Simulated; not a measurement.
Abridged output:

```
Pseudopotential: Ni, paw, valence charge 18
Pseudopotential: Bi, paw, valence charge 15
Crystal: 4 atoms, lattice volume = 75.440 Å³
Basis set: ecut = 420 eV, 1457 PW (Γ), exchange–correlation on 60×60×72 points (8 copies of the dense FFT grid, shifted against one another)
Bands: 38, of which v1, the nominal top of the filled ones, is band 33 counted from 1 (32 counted from 0)
Symmetry: 24 space group operations
k-points: 105 of 1521
Functional: x = pbesol(κ = 0.804, μ = 0.12345679012345678), c = pbesol(β = 0.046)
SCF iter   1: F=—  HF=-36094.174604 eV  |F-HF|=—  |Δ(HF+E_count)|=         —  Δρ=1.70e-2  dr2=1.42e-1  ethr=1.77e-3  ⟨swp⟩=6.4  Hψ=15395  notcnv=0
SCF iter   2: F=—  HF=-36094.160950 eV  |F-HF|=—  |Δ(HF+E_count)|=   1.37e-2  Δρ=4.66e-3  dr2=1.29e-2  ethr=2.15e-4  ⟨swp⟩=2.0  Hψ=5313  notcnv=0  defer=16
SCF 1 converged in 9 iterations: F = -36094.159755 eV  dr2 = 2.90e-10
SCF converged after 9 iterations
Free energy (F): -36094.159755 eV
Internal energy: -36094.137342 eV  (E = F + TS)
E sigma→0 (E₀):  -36094.148548 eV
Entropy (-TS):   -0.022413 eV (-5.603 meV/atom)
Fermi energy:    15.040218 eV
--- Forces (eV/Å), atoms counted from 1 ---
  atom   1  Ni     0.00000000     0.00000000     0.00000000
  atom   2  Ni    -0.00000000    -0.00000000     0.00000000
  atom   3  Bi     0.00000000    -0.00000000     0.00000000
  atom   4  Bi    -0.00000000     0.00000000     0.00000000
--- Stress (GPa, compression-positive) ---
       -0.000159       0.000000       0.000000
       -0.000000      -0.000159       0.000000
        0.000000       0.000000      -0.000446
  P = ⅓ Tr σ = -0.0003 GPa (-0.003 kbar)
```

What was computed, and what are the main results?

NiBi, 4 atoms in the cell, with PBEsol (PAW, no spin-orbit coupling). The last SCF converged to F = -36094.159755 eV, or -9023.5399 eV per atom, at a pressure of 0.00 GPa. The total energy compares only with runs of the same code, potentials and settings.

Stability against distortions was not tested. Starting moments died away, wholly or in part, for the base; another magnetic solution may exist. The final runs are not spin-polarised. The cell is NiBi in the NiAs type structure (space group P6_3/mmc, No. 194; non-magnetic; a cell from a computed database, its experimental status unchecked).
